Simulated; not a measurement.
Functionals compared on the unreconstructed (101) surface of anatase TiO2 (cut with top plane O), in the program (plane waves, PAW). The structure was relaxed with PBE; the other rows are single points on it. Cutoff 420 eV (500 eV for r2SCAN).

Slab: 2x1 surface cell of 36 atoms, 9.4 Å thick at the start (thin: gaps and levels are the slab's own); k 3x4x1, smearing 0.01 eV, dipole-corrected; 14 atoms held, the rest relaxed; start symmetry kept, larger cells not searched; no spin, no spin-orbit, no U. These notes are the PBE run's.

```csv
functional,gap of the slab on its k-mesh (eV),highest filled level below the top vacuum level (eV),rough cost of the single point
PBE,2.54,7.49,–
RPBE,2.58,7.35,very roughly 120 core-seconds
r2SCAN,2.90,7.85,roughly 4 core-minutes
```

The program is an electronic-structure code.
